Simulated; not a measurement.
An input (PBE (PAW; 420 eV plane waves; scalar-relativistic without spin-orbit coupling)):

Input:
```yaml
crystal:
  lattice:
    - [4.838216944, 0, 0]
    - [2.419108472, 4.1900187825, 0]
    - [2.419108472, -1.3966729275, 4.1023255769]
  atoms:
    - { symbol: Rb, position: [0, 0, 0] }
    - { symbol: Br, position: [0, 0.5, 0.5] }
basis: { ecutwfc: 420, ecutrho_ratio: 4, xc_grid: 2, fft_grid_basis: typed }
kpoints: { mp_grid: { grid: [8, 8, 8] } }
hamiltonian:
  xc: pbe
  dispersion: none
  pseudopotentials: { kind: paw }
scf: { occupations: { method: fermi_dirac, width: 0.05 } }
relax: { f_tol: 0.005, max_steps: 50, cell: { stress_tol: 0.01, fix: [a, b, gamma] } }
output: { forces: true, stress: true }
checkpoint: { write: state.ck, write_every: 1000 }
```

Question: Which symmetry and how many k-points will the program report, and about how many plane waves at Γ?

Answer: Space group R-3m (ITA 166) with 12 operations, k-points 65 of 512, and 1621 plane waves at Γ.

Question: And the final pressure?

Answer: 0.30 GPa (compression positive).

The cells carry an imposed strain or load. Whether these cells are dynamically stable was not tested. The cell was made from RbBr in the rock salt structure (space group Fm-3m, No. 225) by this change: biaxial strain −2.50 %, plane normal [111], relaxed out of plane.
